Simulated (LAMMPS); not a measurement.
An MD run on a periodic row of edge dislocations in Fe (bcc), 140 Å apart on the (-110) plane, under a shear stress of 50 MPa at 300 K (21696 atoms).

Model: classical MD, pair style eam/fs, file Fe_mm.eam.fs, run in LAMMPS.

| t (ps) | shift of top against bottom (Å) |
|---|---|
| 2.000 | 0.034 |
| 4.000 | -0.057 |
| 6.000 | 0.013 |
| 8.000 | 0.036 |
| 10.00 | 0.109 |
| 12.00 | 0.269 |
| 14.00 | 0.272 |
| 16.00 | 0.310 |
| 18.00 | 0.301 |
| 20.00 | 0.360 |
| 22.00 | 0.440 |
| 24.00 | 0.525 |
| 26.00 | 0.705 |
| 28.00 | 0.739 |
| 30.00 | 0.856 |
| 32.00 | 0.988 |
| 34.00 | 1.09 |
| 36.00 | 1.17 |
| 38.00 | 1.19 |
| 40.00 | 1.28 |
| 42.00 | 1.34 |
| 44.00 | 1.39 |
| 46.00 | 1.42 |
| 48.00 | 1.49 |
| 50.00 | 1.58 |
| 52.00 | 1.68 |
| 54.00 | 1.72 |
| 56.00 | 1.70 |
| 58.00 | 1.75 |
| 60.00 | 1.68 |
| 62.00 | 1.78 |
| 64.00 | 1.81 |
| 66.00 | 1.83 |
| 68.00 | 1.95 |
| 70.00 | 1.90 |
| 72.00 | 2.04 |
| 74.00 | 2.10 |
| 76.00 | 2.15 |
| 78.00 | 2.28 |
| 80.00 | 2.26 |
| 82.00 | 2.40 |
| 84.00 | 2.42 |
| 86.00 | 2.53 |
| 88.00 | 2.58 |
| 90.00 | 2.61 |
| 92.00 | 2.68 |
| 94.00 | 2.72 |
| 96.00 | 2.87 |
| 98.00 | 2.97 |
| 100.0 | 3.06 |

**Question.** Read off the dislocation speed, the drag coefficient τ b / v.

**Answer.** Each passage of the row shifts the top by b = 2.476 Å, so the speed is the late slope times the spacing over b. dislocation speed: 156 ± 8 m/s; drag coefficient τ b / v: 8.0e-5 Pa s.
